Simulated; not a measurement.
Effect of uniaxial strain ε_zz = −1.50 % on BeS

The parent structure is BeS in the zinc blende structure (space group F-43m, No. 216; a = 4.8761 Å). Axes: x, y, z lie along the cube axes.

Now apply this change: the cell is compressed by 1.50 % along z with no lateral relaxation; the atoms relax in the strained cell.

Computed with plane-wave PAW DFT at the PBE level (unnamed code 420 eV), spin-orbit coupling left out. Γ-centred 12×12×12 mesh, Fermi–Dirac width 0.05 eV.

```csv
quantity,base,changed,shift
volume per atom,14.49 Å³,14.27 Å³,-0.22 Å³
shortest interatomic distance,211.1 pm,210.1 pm,-1.05 pm
energy relative to the base (free energy F),0 meV/atom,+1.6 meV/atom,+1.6 meV/atom
"pressure (mean of the normal stresses, compression positive)",0.00 GPa,1.44 GPa,+1.44 GPa
band gap,3.15 eV,2.98 eV,-0.162 eV
gap character,–,"indirect, Γ → M",–
smallest direct gap,5.61 eV,5.59 eV,-0.02 eV
electron mass,"0.84 mₑ along k, 0.29 mₑ across (at X)","0.81 mₑ along k, 0.29 mₑ across (at X)",–
hole mass,–,"0.34 mₑ along z, 0.55 mₑ across (at Γ)",–
"valence-band top at Γ (three highest levels, from the VBM)","0.00, 0.00, 0.00 eV","0.00, -0.08, -0.08 eV",–
"stress (xx, yy, zz, yz, xz, xy; compression positive)",–,"(0.96, 0.96, 2.40, 0.00, 0.00, 0.00) GPa",–
```

Masses are band curvatures over ±0.01 Å⁻¹ around the edge. Along k means along the line from Γ to the band edge. Stability against distortions was not tested. Labels are those of the standard path for the cell's own space group.
